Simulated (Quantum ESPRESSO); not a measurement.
Output of a Quantum ESPRESSO run (abridged):

```
     Message from routine setup:
     using ibrav=0 with symmetry is DISCOURAGED, use correct ibrav instead
     G-vector sticks info
     --------------------
     sticks:   dense  smooth     PW     G-vecs:    dense   smooth      PW
     Sum        4693    2347    667               203257    71889   10893

     bravais-lattice index     =            0
     lattice parameter (alat)  =      13.4223  a.u.
     unit-cell volume          =    1504.2050 (a.u.)^3
     number of atoms/cell      =            8
     number of atomic types    =            2
     number of electrons       =        70.00
     number of Kohn-Sham states=           42
     kinetic-energy cutoff     =      50.0000  Ry
     charge density cutoff     =     400.0000  Ry
     scf convergence threshold =      1.0E-10
     mixing beta               =       0.4000
     number of iterations used =            8  plain     mixing
     Exchange-correlation= SLA  PW   PBE  PBE
                           (   1   4   3   4   0   0   0)

     crystal axes: (cart. coord. in units of alat)
               a(1) = (   0.460458   0.265846   0.846938 )
               a(2) = (  -0.460458   0.265846   0.846938 )
               a(3) = (   0.000000  -0.531691   0.846938 )

     reciprocal axes: (cart. coord. in units 2 pi/alat)
               b(1) = (  1.085875  0.626930  0.393575 )
               b(2) = ( -1.085875  0.626930  0.393575 )
               b(3) = (  0.000000 -1.253860  0.393575 )

     ./cr_pbe_v1.5.uspp.F.UPF
     Pseudo is Ultrasoft + core correction, Zval = 14.0
     Using radial grid of  857 points,  6 beta functions with:
     Q(r) pseudized with  8 coefficients,  rinner =    0.950   0.950   0.950
                                                       0.950   0.950

     ./i_pbe_v1.uspp.F.UPF
     Pseudo is Ultrasoft + core correction, Zval =  7.0
     Using radial grid of  893 points,  6 beta functions with:
   [... lines left out ...]
         2        Cr     tau(   2) = (   0.0000000   0.0000000   1.6938848  )
         3        I      tau(   3) = (  -0.3071257   0.0002658   1.0705299  )
         4        I      tau(   4) = (   0.1533326  -0.2661115   1.0705299  )
         5        I      tau(   5) = (   0.1537931   0.2658457   1.0705299  )
         6        I      tau(   6) = (   0.3071257  -0.0002658   1.4702847  )
         7        I      tau(   7) = (  -0.1533326   0.2661115   1.4702847  )
         8        I      tau(   8) = (  -0.1537931  -0.2658457   1.4702847  )

     number of k points=    14  Gaussian smearing, width (Ry)=  0.0073
                       cart. coord. in units 2pi/alat
        k(    1) = (   0.0000000   0.0000000   0.0000000), wk =   0.0156250
        k(    2) = (   0.0000000  -0.3134650   0.0983936), wk =   0.0937500
        k(    3) = (   0.0000000   0.6269301  -0.1967873), wk =   0.0468750
   [... 11 lines left out ...]

     Dense  grid:   203257 G-vectors     FFT dimensions: (  90,  90,  90)

     Smooth grid:    71889 G-vectors     FFT dimensions: (  64,  64,  64)

     Initial potential from superposition of free atoms

     starting charge      67.9993, renormalised to      70.0000

     negative rho (up, down):  8.115E-04 5.238E-04
     Self-consistent Calculation

     iteration #  1     ecut=    50.00 Ry     beta= 0.40
     Davidson diagonalization with overlap
     ethr =  1.00E-02,  avg # of iterations =  2.3

     negative rho (up, down):  2.853E-04 1.342E-03

     total energy              =    -744.56030100 Ry
     estimated scf accuracy    <       1.17377228 Ry

     total magnetization       =     5.98 Bohr mag/cell
     absolute magnetization    =     6.73 Bohr mag/cell

     iteration #  2     ecut=    50.00 Ry     beta= 0.40
     Davidson diagonalization with overlap
     ethr =  1.68E-03,  avg # of iterations =  4.0

     negative rho (up, down):  2.921E-04 2.471E-03

     total energy              =    -744.72124104 Ry
     estimated scf accuracy    <       3.32736748 Ry

     total magnetization       =     5.95 Bohr mag/cell
     absolute magnetization    =     6.12 Bohr mag/cell

     iteration #  3     ecut=    50.00 Ry     beta= 0.40
     Davidson diagonalization with overlap
     ethr =  1.68E-03,  avg # of iterations =  3.2

   [... lines left out ...]
     ethr =  1.18E-12,  avg # of iterations =  3.5

     negative rho (up, down):  0.000E+00 8.667E-03

     total energy              =    -745.05647743 Ry
     estimated scf accuracy    <          1.9E-10 Ry

     total magnetization       =     6.00 Bohr mag/cell
     absolute magnetization    =     7.09 Bohr mag/cell

     iteration # 15     ecut=    50.00 Ry     beta= 0.40
     Davidson diagonalization with overlap
     ethr =  2.72E-13,  avg # of iterations =  2.6

     negative rho (up, down):  0.000E+00 8.667E-03

     Magnetic moment per site  (integrated on atomic sphere of radius R)
     atom   1 (R=0.157)  charge= 12.4320  magn=  2.9305
     atom   2 (R=0.157)  charge= 12.4320  magn=  2.9305
     atom   3 (R=0.157)  charge=  4.0463  magn= -0.0508
     atom   4 (R=0.157)  charge=  4.0463  magn= -0.0508
     atom   5 (R=0.157)  charge=  4.0463  magn= -0.0508
     atom   6 (R=0.157)  charge=  4.0463  magn= -0.0508
     atom   7 (R=0.157)  charge=  4.0463  magn= -0.0508
     atom   8 (R=0.157)  charge=  4.0463  magn= -0.0508
     End of self-consistent calculation

 ------ SPIN UP ------------

          k = 0.0000 0.0000 0.0000 (  8977 PWs)   bands (ev):

   -65.3733 -65.3728 -36.7293 -36.7275 -36.7226 -36.7226 -36.7177 -36.7177
    -6.5211  -4.9868  -4.8163  -4.8163  -4.7980  -4.7980   1.7263   2.6057
     2.8819   2.8819   2.9728   2.9728   3.3334   4.1333   4.2753   4.6031
     4.6031   4.7955   4.7955   5.8832   5.8832   6.2321   6.2727   6.5533
     6.5533   6.9528   6.9528   7.4033   7.4033   7.6501   8.7080   8.7080
     8.7250   8.7250

          k = 0.0000-0.3135 0.0984 (  8977 PWs)   bands (ev):

   -65.3733 -65.3729 -36.7291 -36.7278 -36.7228 -36.7221 -36.7182 -36.7174
    -6.3162  -5.1397  -4.9488  -4.9371  -4.8038  -4.7484   1.9812   2.2227
     2.5760   2.8717   2.9314   3.7536   4.0450   4.3642   4.4053   4.5964
     4.8130   4.8782   5.1209   5.5532   5.7452   6.0443   6.2232   6.4522
     6.5236   6.5679   6.6951   6.9344   7.1449   7.4580   8.4119   8.6350
     8.8245   8.9508

   [... 12 blocks of this kind left out ...]

 ------ SPIN DOWN ----------

          k = 0.0000 0.0000 0.0000 (  8977 PWs)   bands (ev):

   -62.2280 -62.2275 -33.6684 -33.6660 -33.6078 -33.6078 -33.6016 -33.6016
    -6.5279  -5.0314  -4.8582  -4.8582  -4.8441  -4.8441   1.9120   2.8918
     2.9639   2.9639   3.1451   3.1451   3.3987   4.2850   4.3472   5.2419
     5.2419   5.3318   5.3318   6.6127   6.6127   7.3574   7.3574   7.6086
     9.0636   9.1053   9.1053   9.2673   9.4190   9.4190  10.0047  10.0047
    10.1938  10.1938

          k = 0.0000-0.3135 0.0984 (  8977 PWs)   bands (ev):

   -62.2280 -62.2275 -33.6681 -33.6663 -33.6081 -33.6072 -33.6022 -33.6013
    -6.3265  -5.1779  -4.9901  -4.9799  -4.8475  -4.7910   2.1725   2.4142
     2.6391   2.9822   3.1081   3.9830   4.2926   4.7036   4.8392   4.9630
     5.1342   5.2926   5.5724   5.9667   6.2944   6.5710   7.0208   7.2159
     8.9558   9.0174   9.2456   9.4008   9.4821   9.5414   9.8023   9.9213
    10.1520  10.3605

   [... 12 blocks of this kind left out ...]

     the Fermi energy is     7.9001 ev

!    total energy              =    -745.05647743 Ry
   [... lines left out ...]
     ewald contribution        =    -295.76282048 Ry

     total magnetization       =     6.00 Bohr mag/cell
     absolute magnetization    =     7.09 Bohr mag/cell

     convergence has been achieved in  15 iterations

     negative rho (up, down):  0.000E+00 8.667E-03

     Forces acting on atoms (cartesian axes, Ry/au):

     atom    1 type  1   force =     0.00000000    0.00000000    0.00058692
     atom    2 type  1   force =     0.00000000   -0.00000000   -0.00058692
     atom    3 type  2   force =     0.00107270   -0.00753761   -0.02195507
     atom    4 type  2   force =     0.00599141    0.00469779   -0.02195507
     atom    5 type  2   force =    -0.00706412    0.00283982   -0.02195507
     atom    6 type  2   force =    -0.00107270    0.00753761    0.02195507
     atom    7 type  2   force =    -0.00599141   -0.00469779    0.02195507
     atom    8 type  2   force =     0.00706412   -0.00283982    0.02195507

     Total force =     0.056927     Total SCF correction =     0.000009

     negative rho (up, down):  0.000E+00 8.667E-03
          total   stress  (Ry/bohr**3)                   (kbar)     P=       60.40
   0.00042212  -0.00000000  -0.00000000           62.10       -0.00       -0.00
   0.00000000   0.00042212   0.00000000            0.00       62.10        0.00
   0.00000000   0.00000000   0.00038744            0.00        0.00       56.99

   JOB DONE.
```

Write an input that gives this output.

Other spellings and defaults could give the same log, and not every line can be read from it. The input that was run (DFT, PBE, plane waves, GBRV 1.5 ultrasoft (PBE) pseudopotentials):

```fortran
&control
   calculation = 'scf'
   prefix = 'scf'
   outdir = './out'
   pseudo_dir = './'
   tprnfor = .true.
   tstress = .true.
/
&system
   ibrav = 0
   nat = 8
   ntyp = 2
   ecutwfc = 50
   ecutrho = 400
   occupations = 'smearing'
   smearing = 'gauss'
   degauss = 0.0073499
   nspin = 2
   starting_magnetization(1) = 0.214
/
&electrons
   conv_thr = 1.0d-10
   mixing_beta = 0.4
/
ATOMIC_SPECIES
Cr    51.9961  cr_pbe_v1.5.uspp.F.UPF
I    126.9045  i_pbe_v1.uspp.F.UPF
CELL_PARAMETERS angstrom
   3.2705398706     1.8882470747     6.0156270000
  -3.2705398706     1.8882470747     6.0156270000
   0.0000000000    -3.7764941494     6.0156270000
ATOMIC_POSITIONS angstrom
Cr    0.0000000000    0.0000000000    6.0155668437
Cr    0.0000000000    0.0000000000   12.0313141563
I    -2.1814500937    0.0018882471    7.6037525280
I     1.0890897769   -1.8901353218    7.6037525280
I     1.0923603168    1.8882470747    7.6037525280
I     2.1814500937   -0.0018882471   10.4431284720
I    -1.0890897769    1.8901353218   10.4431284720
I    -1.0923603168   -1.8882470747   10.4431284720
K_POINTS automatic
4 4 4  0 0 0
```

The starting cell was generated: these elements placed on a structure prototype, without a prior relaxation; it need not be a known phase or ordering of this composition. Its lattice was rescaled by a random factor within 2.5 % of one. The magnetic order is the one reached from the typed start; others were not searched systematically. With a pressure of about 6 GPa the cell is away from its equilibrium volume at this level.
